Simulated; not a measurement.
Base system: KI in the rock salt structure (space group Fm-3m, No. 225; a = 7.1813 Å). Axes: x, y, z lie along the cube axes.

Computed with plane-wave PAW DFT at the PBE level (unnamed code 420 eV), no spin-orbit coupling.

Base values:

| Quantity | Value |
|---|---|
| Band gap | 3.86 eV |

The change: a free-standing slab of 5 layers (10 atoms, 2 a layer) is cut normal to the z axis, with 15 Å of vacuum and the in-plane cell held at bulk.

Predict the new change of the spacing d23 from its bulk value of 3.591 Å.

The change of the spacing d23 from its bulk value of 3.591 Å is +0.1 %.

Estimate the effect on the excess energy per area of both faces.

The excess energy per area of both faces (slab less bulk energy over the cell's area: twice a surface energy) amounts to 0.17 J/m².

What happens to the change of the spacing d12 from its bulk value of 3.591 Å?

The change of the spacing d12 from its bulk value of 3.591 Å is -0.6 %.

How does this affect the gap character?

The gap character amounts to direct at Γ.

Predict the new band gap.

The band gap rises by 0.04 eV, from 3.86 eV to 3.90 eV.

Slab and bulk use different k-meshes, which limits the precision of the excess energy. With I present, leaving out spin-orbit coupling can change the band edges. No phonon test of stability was made. k-point labels follow each cell's own Brillouin zone.
